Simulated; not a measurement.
Unnamed-code run on La₂O₃ (P3m1, 5 atoms in the cell): self-consistent single point.

Level of theory: PBE (plane waves, PAW; the unnamed code).

The change in words: lattice scaled by 0.98; kpoints.mp_grid.grid: 7 7 4 → 17 17 10. Reference geometry:
```
La2O3
1.0
    1.97985    -3.42920     0.00000
    1.97985     3.42920     0.00000
    0.00000     0.00000     6.16065
La O
2 3
Cartesian
  1.97985   1.14307   1.57168
  1.97985  -1.14307   4.63897
  0.00000   0.00000   0.00000
  1.97985   1.14307   3.98594
  1.97985  -1.14307   2.17471
```

Reference input (self-consistent single point, DFT, PBE, plane waves, default PAW files): basis.ecutwfc = 30.9 Ry; kpoints.mp_grid.grid = 7 7 4; hamiltonian.xc = pbe; hamiltonian.pseudopotentials = {kind: paw} (the program's default PAW files); scf.occupations.method = fermi_dirac; scf.occupations.width = 0.0037 Ry. This run's input differs from it in these lines:

Unnamed-code input:
```diff
@@ -2,11 +2,11 @@
   lattice:
-    - [1.979850, -3.429201, 0.000000]
-    - [1.979850, 3.429201, 0.000000]
-    - [0.000000, 0.000000, 6.160650]
+    - [1.940253, -3.360617, 0.000000]
+    - [1.940253, 3.360617, 0.000000]
+    - [0.000000, 0.000000, 6.037437]
   atoms:
-    - { symbol: La, position_ang: [1.979850, 1.143069, 1.571680] }
-    - { symbol: La, position_ang: [1.979850, -1.143069, 4.638969] }
+    - { symbol: La, position_ang: [1.940253, 1.120208, 1.540247] }
+    - { symbol: La, position_ang: [1.940253, -1.120208, 4.546190] }
     - { symbol: O, position_ang: [0.000000, 0.000000, 0.000000] }
-    - { symbol: O, position_ang: [1.979850, 1.143069, 3.985941] }
-    - { symbol: O, position_ang: [1.979850, -1.143069, 2.174709] }
+    - { symbol: O, position_ang: [1.940253, 1.120208, 3.906222] }
+    - { symbol: O, position_ang: [1.940253, -1.120208, 2.131215] }
 basis:
@@ -14,3 +14,3 @@
 kpoints:
-  mp_grid: { grid: [7, 7, 4] }
+  mp_grid: { grid: [17, 17, 10] }
 hamiltonian:
```

Output (repeated stretches shortened):

```
SCF iter   1: F=—  HF=-14211.927492 eV  |F-HF|=—  |Δ(HF+E_count)|=         —  Δρ=2.39e-3  dr2=4.35e-3  ethr=1.77e-3  ⟨swp⟩=5.2  Hψ=34368  notcnv=0
all-band conjugate gradients solve this SCF's bands
preconditioner: auto → Resta (q_TF=auto, 2.437 Å⁻¹)
SCF iter   2: F=—  HF=-14211.928102 eV  |F-HF|=—  |Δ(HF+E_count)|=   6.10e-4  Δρ=1.44e-3  dr2=8.53e-4  ethr=1.09e-5  ⟨swp⟩=2.0  Hψ=15992  notcnv=0  defer=47
   [... lines left out ...]
SCF iter   4: F=—  HF=-14211.928663 eV  |F-HF|=—  |Δ(HF+E_count)|=   1.73e-4  Δρ=1.04e-4  dr2=7.77e-6  ethr=8.12e-7  ⟨swp⟩=2.1  Hψ=10887  notcnv=0  defer=48
SCF iter   5: F=—  HF=-14211.928651 eV  |F-HF|=—  |Δ(HF+E_count)|=   1.20e-5  Δρ=7.65e-5  dr2=4.13e-6  ethr=1.94e-8  ⟨swp⟩=2.0  Hψ=12388  notcnv=0  defer=48
SCF iter   6: F=—  HF=-14211.928651 eV  |F-HF|=—  |Δ(HF+E_count)|=   4.64e-7  Δρ=2.01e-5  dr2=2.34e-7  ethr=1.03e-8  ⟨swp⟩=2.0  Hψ=12000  notcnv=0  defer=48
SCF iter   7: F=-14211.928651 eV  HF=-14211.928651 eV  |F-HF|=3.13e-8  |Δ(HF+E_count)|=   1.19e-7  Δρ=5.33e-6  dr2=2.36e-8  ethr=2.50e-10  ⟨swp⟩=12.1  Hψ=35853  notcnv=0
SCF 1 converged in 7 iterations: F = -14211.928651 eV  dr2 = 2.36e-8
Free energy (F): -14211.928651 eV
Internal energy: -14211.928651 eV  (E = F + TS)
E sigma→0 (E₀):  -14211.928651 eV
Fermi energy:    12.205786 eV
--- Forces (eV/Å), atoms counted from 1 ---
  atom   1  La    -0.00000000     0.00000000    -1.14455991
  atom   2  La     0.00000000    -0.00000000     0.91374936
  atom   3  O     -0.00000000     0.00000000    -0.02403748
  atom   4  O      0.00000000    -0.00000000    -0.07111174
  atom   5  O     -0.00000000     0.00000000     0.32593555
--- Stress (GPa, compression-positive) ---
        8.929269       0.000000       0.000000
        0.000000       8.929269       0.000000
        0.000000      -0.000000       8.107844
  P = ⅓ Tr σ = 8.6555 GPa (86.555 kbar)
  The stress holds the Pulay correction. Without it, at fixed plane waves, as pw.x and ABINIT print it: P = 8.2166 GPa
```

The run converged in 7 iterations. Against the reference run the free energy goes up by 24.7 meV/atom, the pressure goes from -0.14 to 8.66 GPa, the largest force goes from 0.574 to 1.145 eV/Å and the gap on the mesh goes from 3.759 to 3.692 eV. The two gaps are read on different k-meshes, and the coarser one can miss the band edges, so this fall doesn't show that compression narrows the gap: at Γ, the gap widens.

The starting cell has typed, rounded lattice constants, without a prior relaxation at this level. Its lattice was rescaled by up to half a per cent. One atom was moved a little off its site on purpose. For this run, on top of that: lattice scaled by 0.98. With a pressure of about 9 GPa the cell is away from its equilibrium volume at this level. Forces in this geometry exceed 1 eV/Å. The unnamed code's pressure includes its estimate of the finite-basis (Pulay) stress.

Cost on one core of a shared machine: roughly 30 s.
